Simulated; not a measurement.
The parent structure is BeSe in the zinc blende structure (space group F-43m, No. 216; a = 5.1776 Å). Axes: x, y, z lie along the cube axes.

Calculations: DFT with PBE, PAW potentials and a 420 eV plane-wave cutoff, without spin-orbit coupling.

Strains are applied to the cell and any free atomic positions relax; under biaxial strain the out-of-plane vector relaxes too.

One change was made to it. Results:

| quantity | base | after |
|---|---|---|
| shortest interatomic distance | 224.2 pm | 222.4 pm |
| electron mass | 0.90 mₑ along k, 0.27 mₑ across (at X) | 0.86 mₑ along k, 0.27 mₑ across (at X) |

What was done to the base?
(A) biaxial strain −3.00 %, plane normal [001], relaxed out of plane
(B) biaxial strain +0.50 %, plane normal [001], relaxed out of plane
(C) biaxial strain +2.50 %, plane normal [001], relaxed out of plane
(D) biaxial strain −2.00 %, plane normal [001], relaxed out of plane

D, biaxial strain −2.00 %, plane normal [001], relaxed out of plane. For comparison, the electron mass in the other runs: biaxial strain +2.50 %, plane normal [001], relaxed out of plane gives 0.87 mₑ along k, 0.29 mₑ across (at X); biaxial strain +0.50 %, plane normal [001], relaxed out of plane gives 0.89 mₑ along k, 0.27 mₑ across (at X); biaxial strain −3.00 %, plane normal [001], relaxed out of plane gives 0.84 mₑ along k, 0.27 mₑ across (at X).

The levels and masses belong to the bands next to the band gap. Effective masses come from finite differences of ±0.01 Å⁻¹. Along k means along the line from Γ to the band edge. Whether these cells are dynamically stable was not tested.
